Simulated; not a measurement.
# GaCuSe2, response to strain

Base system: GaCuSe$_{2}$ in the chalcopyrite structure (space group I-42d, No. 122).

```
CELL_PARAMETERS angstrom
     -2.83588     2.83588     5.63132
      2.83588    -2.83588     5.63132
      2.83588     2.83588    -5.63132
ATOMIC_POSITIONS crystal
  Ga 0.50000 0.50000 0.00000
  Ga 0.25000 0.75000 0.50000
  Cu 0.00000 0.00000 0.00000
  Cu 0.75000 0.25000 0.50000
  Se 0.87500 0.88122 0.50622
  Se 0.11878 0.62500 0.99378
  Se 0.37500 0.36878 0.49378
  Se 0.63122 0.12500 0.00622
```

Cartesian axes are those of the cell as printed.

Strains are applied to the cell and any free atomic positions relax.

Computed with PBE, without spin-orbit coupling.

Notes on the quantities. energy relative to the base: free energy F.

```json
[
 {"change": "base", "largest internal atomic displacement": "–", "shortest interatomic distance": "2.430 Å", "energy relative to the base": "0 meV/atom"},
 {"change": "tensor shear ε_xz = +0.40 %", "largest internal atomic displacement": "–", "shortest interatomic distance": "2.428 Å", "energy relative to the base": "+0.2 meV/atom"},
 {"change": "tensor shear ε_xz = +0.80 %", "largest internal atomic displacement": "0.013 Å", "shortest interatomic distance": "2.428 Å", "energy relative to the base": "+0.7 meV/atom"},
 {"change": "tensor shear ε_xz = +1.60 %", "largest internal atomic displacement": "0.025 Å", "shortest interatomic distance": "2.425 Å", "energy relative to the base": "+2.8 meV/atom"},
 {"change": "tensor shear ε_xz = +1.20 %", "largest internal atomic displacement": "0.019 Å", "shortest interatomic distance": "2.427 Å", "energy relative to the base": "+1.6 meV/atom"}
]
```

Whether these cells are dynamically stable was not tested. All final runs are without spin polarisation.
